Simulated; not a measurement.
Start from Al2Cu (space group I4/mcm, No. 140; a = 6.060 Å, c = 4.875 Å). Axes: x, y, z lie along a, b, c of the conventional cell.

(Cell as relaxed with PBE.)

Levels (PAW): PBE (420 eV, without spin-orbit coupling); r2SCAN (500 eV, no spin-orbit coupling).

Each level relaxes its own structure.

| base | PBE | r2SCAN |
|---|---|---|
| volume per atom | 14.92 Å³ | 14.40 Å³ |
| lattice parameter a | 11.451 bohr | 11.349 bohr |
| band gap | zero | zero |

One thing is altered: tensor shear ε_yz = −3.79 % (engineering shear γ = -0.0758), atoms relaxed at fixed cell.

| quantity | PBE | r2SCAN |
|---|---|---|
| shortest interatomic distance | 4.610 bohr | 4.530 bohr |
| pressure (mean of the normal stresses, compression positive) | 0.3 GPa | 0.4 GPa |
| band gap | zero | zero |

PBE's shortest interatomic distance lies 0.080 bohr above r2SCAN's (1.8 %); the two agree on the band gap. Neither level is exact; r2SCAN is the comparison here, not a measurement.

The cells carry an imposed strain or load. Whether these cells are dynamically stable was not tested. The final runs are not spin-polarised.
